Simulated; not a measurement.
## WSe2: element substitutions

The parent structure is WSe2 in the 2H-MoS2 type structure (space group P6_3/mmc, No. 194; layered, stacked along the Cartesian z axis).

```xyz
6
Lattice="3.2995 0.0000 0.0000 -1.6498 2.8575 0.0000 0.0000 0.0000 13.1475" Properties=species:S:1:pos:R:3 pbc="T T T"
W      0.0000     1.9050     3.2869
W      1.6498     0.9525     9.8606
Se     0.0000     1.9050     8.1954
Se     1.6498     0.9525     1.6216
Se     1.6498     0.9525     4.9521
Se     0.0000     1.9050    11.5258
```

Each row replaces one element on all its sites; cell and atoms are relaxed.

Level of theory: plane-wave PAW DFT at the r2SCAN+rVV10 level (unnamed code 500 eV), scalar-relativistic without spin-orbit coupling, earlier PAW set.

Task: Only one of these keeps a band gap. Which?
A) W → Pt
B) W → Te
C) Se → S

Result: C, Se → S. Computed: W → Te: zero; W → Pt: zero; Se → S: 1.13 eV

Spin-orbit coupling, missing from the scalar runs, can matter with Te and W. No phonon test of stability was made. As relaxed here, TeSe2 and PtSe2 are hypothetical phases, not in the database extracts checked. The final runs are not spin-polarised. PtSe2 changed shape or symmetry markedly on relaxing and may have left the parent's structure type. PtSe2 has a high density of states at the Fermi level and may be magnetic at this level. A zero or small gap of TeSe2 can be the functional's error rather than a property of the material.
